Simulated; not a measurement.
## K3Sb: stress against strain

K3Sb (P6_3/mmc, 41.814 Å³/atom and stress up to 0.01 GPa in the relaxed cell, c along z) under a strain ε along a direction in the basal plane (axis x), the other axes held. PBEsol in a plane-wave DFT program (PAW, default set), 420 eV, 9×9×5 Γ-centred mesh, Fermi-Dirac smearing 0.05 eV; ions are relaxed, or left where forces stay under 0.02 eV/Å, within the symmetry of each cell. Stress is positive for a compressed cell.

Here s stands for strain and y for stress xx.

| strain (%) | stress xx (GPa) |
|---|---|
| -1.50 | 0.40 |
| -0.75 | 0.20 |
| 0.00 | 0.00 |
| 0.75 | -0.18 |
| 1.50 | -0.35 |
| 3.00 | ? |

Taking a straight line for y over the 5 complete rows: Means: s 0, y 0.014. About the means, the sum of products is -1.4100 and the sum of squares of s is 5.6250; the slope is their ratio. Least squares gives y = 0.014 - 0.2507·s. Residuals (row less fit): 0.010, -0.002, -0.014, -0.006, 0.012; standard error 0.013 (degrees of freedom: 3). The slope gives the elastic constant C11 = 25.1 ± 0.5 GPa (± standard error of the fit, which holds the terms cut off).

Q: What does the fit predict for y at s = 3.00, and how far is the calculated value from it?

A: y = 0.014 - 0.2507 × 3.00 = -0.738 GPa. The calculation gives -0.66 GPa, 0.078 GPa above the prediction (7.4 % of the range of y in the table). The row lies outside the fitted rows, so this is an extrapolation. From the scatter of the fitted rows alone, a prediction at this place has a standard error of 0.021 GPa, so the miss is 3.7 times that.

A polynomial of degree 2 through the 8 other runs of the series gives -0.66 there, so most of the miss is curvature that the fit leaves out. The start is a measured cell from the literature; how it stands against other phases or cation orders wasn't checked. Spin-orbit coupling is left out, which can shift these values for the heavy elements here. Rows are the converged runs of the series near zero and its far end; series whose fitted rows scatter by over a few per cent of the range, as at a crossing or softening among them, aren't shown in this form, nor equations of state whose B0' disagrees with the runs' pressures. Most that stay on the fit to the last digits aren't either.
